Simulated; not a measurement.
We look at the energy of configuration A over configuration B. The value is E(A) − E(B).

Cell A: a supercell of 64 sites of KCl (rock salt, Fm-3m) with Li on a K site (3 Cl at 2.39 Å); spin state with PBE: run without spin, k-point mesh 2×2×2.
```xyz
64
Lattice="12.7629 0.0000 0.0000 0.0000 12.7629 0.0000 0.0000 0.0000 12.7629" Properties=species:S:1:pos:R:3 pbc="T T T"
Li     0.5996     0.5996     0.5996
Cl     2.8650     0.0708     0.0708
K      0.0084     3.2420     3.2420
Cl     3.2019     3.2019     3.2019
K      3.2420     0.0084     3.2420
Cl     0.0708     0.0708     2.8650
K      3.2420     3.2420     0.0084
Cl     0.0708     2.8650     0.0708
K     -0.0048    -0.0048     6.3410
Cl     3.1820     0.0126     6.3761
K      0.0038     3.1077     9.5823
Cl     3.1982     3.1982     9.5953
K      3.1077     0.0038     9.5823
Cl    -0.0101    -0.0101     9.4367
K      3.2039     3.2039     6.4039
Cl     0.0126     3.1820     6.3761
K     -0.0048     6.3410    -0.0048
Cl     3.1820     6.3761     0.0126
K      0.0038     9.5823     3.1077
Cl     3.1982     9.5953     3.1982
K      3.2039     6.4039     3.2039
Cl     0.0126     6.3761     3.1820
K      3.1077     9.5823     0.0038
Cl    -0.0101     9.4367    -0.0101
K      0.0026     6.3927     6.3927
Cl     3.1951     6.3889     6.3889
K     -0.0140     9.6102     9.6102
Cl     3.1880     9.5800     9.5800
K      3.1874     6.3923     9.5790
Cl     0.0041     6.3294     9.5845
K      3.1874     9.5790     6.3923
Cl     0.0041     9.5845     6.3294
K      6.3410    -0.0048    -0.0048
Cl     9.4367    -0.0101    -0.0101
K      6.4039     3.2039     3.2039
Cl     9.5953     3.1982     3.1982
K      9.5823     0.0038     3.1077
Cl     6.3761     0.0126     3.1820
K      9.5823     3.1077     0.0038
Cl     6.3761     3.1820     0.0126
K      6.3927     0.0026     6.3927
Cl     9.5845     0.0041     6.3294
K      6.3923     3.1874     9.5790
Cl     9.5800     3.1880     9.5800
K      9.6102    -0.0140     9.6102
Cl     6.3294     0.0041     9.5845
K      9.5790     3.1874     6.3923
Cl     6.3889     3.1951     6.3889
K      6.3927     6.3927     0.0026
Cl     9.5845     6.3294     0.0041
K      6.3923     9.5790     3.1874
Cl     9.5800     9.5800     3.1880
K      9.5790     6.3923     3.1874
Cl     6.3889     6.3889     3.1951
K      9.6102     9.6102    -0.0140
Cl     6.3294     9.5845     0.0041
K      6.3906     6.3906     6.3906
Cl     9.5794     6.3792     6.3792
K      6.3745     9.5775     9.5775
Cl     9.5547     9.5547     9.5547
K      9.5775     6.3745     9.5775
Cl     6.3792     6.3792     9.5794
K      9.5775     9.5775     6.3745
Cl     6.3792     9.5794     6.3792
```

Cell B: a supercell of 64 sites of KCl (rock salt, Fm-3m) with Li on a K site (6 Cl at 2.96 Å); spin state with PBE: run without spin, k-point mesh 2×2×2.
```yaml
crystal:
  lattice:
    - [12.76293, 0.00000, 0.00000]
    - [0.00000, 12.76293, 0.00000]
    - [0.00000, 0.00000, 12.76293]
  atoms:
    - { symbol: Li, position: [0.00000, 0.00000, 0.00000] }
    - { symbol: Cl, position: [0.23195, 0.00000, 0.00000] }
    - { symbol: K, position: [0.00000, 0.24741, 0.24741] }
    - { symbol: Cl, position: [0.25030, 0.25030, 0.25030] }
    - { symbol: K, position: [0.24741, 0.00000, 0.24741] }
    - { symbol: Cl, position: [0.00000, 0.00000, 0.23195] }
    - { symbol: K, position: [0.24741, 0.24741, 0.00000] }
    - { symbol: Cl, position: [0.00000, 0.23195, 0.00000] }
    - { symbol: K, position: [0.00000, 0.00000, 0.50000] }
    - { symbol: Cl, position: [0.24854, 0.00000, 0.50000] }
    - { symbol: K, position: [0.00000, 0.24741, 0.75259] }
    - { symbol: Cl, position: [0.25030, 0.25030, 0.74970] }
    - { symbol: K, position: [0.24741, 0.00000, 0.75259] }
    - { symbol: Cl, position: [0.00000, 0.00000, 0.76805] }
    - { symbol: K, position: [0.25008, 0.25008, 0.50000] }
    - { symbol: Cl, position: [0.00000, 0.24854, 0.50000] }
    - { symbol: K, position: [0.00000, 0.50000, 0.00000] }
    - { symbol: Cl, position: [0.24854, 0.50000, 0.00000] }
    - { symbol: K, position: [0.00000, 0.75259, 0.24741] }
    - { symbol: Cl, position: [0.25030, 0.74970, 0.25030] }
    - { symbol: K, position: [0.25008, 0.50000, 0.25008] }
    - { symbol: Cl, position: [0.00000, 0.50000, 0.24854] }
    - { symbol: K, position: [0.24741, 0.75259, 0.00000] }
    - { symbol: Cl, position: [0.00000, 0.76805, 0.00000] }
    - { symbol: K, position: [0.00000, 0.50000, 0.50000] }
    - { symbol: Cl, position: [0.24986, 0.50000, 0.50000] }
    - { symbol: K, position: [0.00000, 0.75259, 0.75259] }
    - { symbol: Cl, position: [0.25030, 0.74970, 0.74970] }
    - { symbol: K, position: [0.25008, 0.50000, 0.74992] }
    - { symbol: Cl, position: [0.00000, 0.50000, 0.75146] }
    - { symbol: K, position: [0.25008, 0.74992, 0.50000] }
    - { symbol: Cl, position: [0.00000, 0.75146, 0.50000] }
    - { symbol: K, position: [0.50000, 0.00000, 0.00000] }
    - { symbol: Cl, position: [0.76805, 0.00000, 0.00000] }
    - { symbol: K, position: [0.50000, 0.25008, 0.25008] }
    - { symbol: Cl, position: [0.74970, 0.25030, 0.25030] }
    - { symbol: K, position: [0.75259, 0.00000, 0.24741] }
    - { symbol: Cl, position: [0.50000, 0.00000, 0.24854] }
    - { symbol: K, position: [0.75259, 0.24741, 0.00000] }
    - { symbol: Cl, position: [0.50000, 0.24854, 0.00000] }
    - { symbol: K, position: [0.50000, 0.00000, 0.50000] }
    - { symbol: Cl, position: [0.75146, 0.00000, 0.50000] }
    - { symbol: K, position: [0.50000, 0.25008, 0.74992] }
    - { symbol: Cl, position: [0.74970, 0.25030, 0.74970] }
    - { symbol: K, position: [0.75259, 0.00000, 0.75259] }
    - { symbol: Cl, position: [0.50000, 0.00000, 0.75146] }
    - { symbol: K, position: [0.74992, 0.25008, 0.50000] }
    - { symbol: Cl, position: [0.50000, 0.24986, 0.50000] }
    - { symbol: K, position: [0.50000, 0.50000, 0.00000] }
    - { symbol: Cl, position: [0.75146, 0.50000, 0.00000] }
    - { symbol: K, position: [0.50000, 0.74992, 0.25008] }
    - { symbol: Cl, position: [0.74970, 0.74970, 0.25030] }
    - { symbol: K, position: [0.74992, 0.50000, 0.25008] }
    - { symbol: Cl, position: [0.50000, 0.50000, 0.24986] }
    - { symbol: K, position: [0.75259, 0.75259, 0.00000] }
    - { symbol: Cl, position: [0.50000, 0.75146, 0.00000] }
    - { symbol: K, position: [0.50000, 0.50000, 0.50000] }
    - { symbol: Cl, position: [0.75014, 0.50000, 0.50000] }
    - { symbol: K, position: [0.50000, 0.74992, 0.74992] }
    - { symbol: Cl, position: [0.74970, 0.74970, 0.74970] }
    - { symbol: K, position: [0.74992, 0.50000, 0.74992] }
    - { symbol: Cl, position: [0.50000, 0.50000, 0.75014] }
    - { symbol: K, position: [0.74992, 0.74992, 0.50000] }
    - { symbol: Cl, position: [0.50000, 0.75014, 0.50000] }
```

Computed with an electronic-structure code (plane waves, PAW), the program's default PAW set, cutoff 420 eV, 500 eV for r2SCAN. The structures are at rest with PBE, within the held lattices; other levels are single points on them. Neutral cells; Fermi-Dirac smearing of at most 0.05 eV in the solids, energies taken to zero width. The lattices are those relaxed with PBE, so at other levels the solids can be strained, which adds to the spread. Larger cells are relaxed from a start prepared with the learned potential CHGNet, on a coarser mesh till forces fall under 0.03 eV/Å, which some starts already meet. A dispersion term (D3(BJ), or D4 for r2SCAN) was computed beside these levels and is taken off wherever the name lacks it. The PAW files were made for PBE and serve at the other functionals too. Space groups of crystals are read within 0.01 Å. Nuclei at rest; no vibrational terms. Cells are local rest points, mostly with their start's symmetry. No correction for cell size. Cell A has symmetry R3m within 0.02 Å and got no random move, so less symmetric positions, which may lie lower, weren't tried. Cell B has symmetry Pm-3m within 0.02 Å, which holds Li at the centre of the K site, so it is a rest point but need not be a minimum. Cell A is the same defect with Li off centre along a body diagonal of the cube.

### Question
Give the value at the level r2SCAN.

### Answer
-0.18 eV for A less B, so A lies lower.

### Question
List the value at the remaining levels and say how far they part.

### Answer
| Level | value (eV) | less r2SCAN |
|---|---|---|
| PBE | -0.20 | -0.02 |
| HSE06 | -0.24 | -0.06 |

The levels shown span 0.06 eV, from HSE06 (-0.24) to r2SCAN (-0.18).

The program is an electronic-structure code.
